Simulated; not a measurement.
Functionals compared on H2O on the 1x1 (100) surface of monoclinic ZrO2 (cut with top plane 2 O), one in a 1x1 cell, started at the site 'hollow O-O-O over O at depth 6.9 Å', in the program (plane waves, PAW). The structure was relaxed with PBE; the other rows are single points on it, each with its references at the same level. Cutoff 420 eV (500 eV for r2SCAN). HSE06 used the coarser mesh 3x3x1.

Host crystal: monoclinic ZrO2, with a band gap (PBE, scalar-relativistic without spin-orbit coupling).

Model: 27-atom slab, 9.4 Å thick at the start under the adsorbate (thin: gaps and levels are the slab's own), 4x4x1 mesh, Fermi-Dirac 0.01 eV, dipole correction, 12 atoms held, the rest relaxed; no symmetry held; no spin, no spin-orbit, no U, no dispersion correction. At the end it is bonded to Zr. In PBE it is, or lies within 0.03 eV of, the lowest of the starts that converged. These notes are the PBE run's. Adsorption energies are against H2O(g). A negative adsorption energy means that the adsorbate is more stable on the surface than in its reference.

A dash marks a value that is undefined for that row or was read on another mesh.

```tsv
functional	adsorption energy (eV)	gap of the slab on its k-mesh (eV)	highest filled level below the top vacuum level (eV)	rough cost of the single point
PBE	-1.30	3.53	5.72	–
RPBE	-0.98	3.59	5.62	about 80 core-seconds (a rough figure)
r2SCAN	-1.53	3.97	6.03	around 2.3 core-minutes (rough)
HSE06	-1.37	–	–	about 40 core-minutes (a rough figure)
```

The program is a first-principles code.
